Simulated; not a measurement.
An input (PBE/PAW, scalar-relativistic without spin-orbit coupling):

Input:
```yaml
crystal:
  lattice:
    - [-3.1438135912, 3.1438135912, 1.6834743368]
    - [3.1438135912, -3.1438135912, 1.6834743368]
    - [3.1438135912, 3.1438135912, -1.6834743368]
  atoms:
    - { symbol: Pb, position: [0.75, 0.25, 0.5] }
    - { symbol: Pb, position: [0, 0, 0] }
basis: { ecutwfc: 420, ecutrho_ratio: 4, xc_grid: 2, fft_grid_basis: typed }
kpoints: { mp_grid: { grid: [16, 16, 16] } }
hamiltonian:
  xc: pbe
  dispersion: none
  pseudopotentials: { kind: paw }
scf: { occupations: { method: fermi_dirac, width: 0.05 }, convergence: { dr2_threshold: 0.0000000002 } }
output: { forces: true, stress: true }
checkpoint: { write: state.ck, write_every: 1000 }
```

Task: Which symmetry and how many k-points will the program report, and about how many plane waves at Γ?

Result: Space group I41/amd (ITA 141) with 16 operations, k-points 349 of 4096, and 1277 plane waves at Γ.

No phonon test of stability was made. The cell was made from Sn by this change: Sn → Pb; the result is a hypothetical phase, not in the database extracts checked.
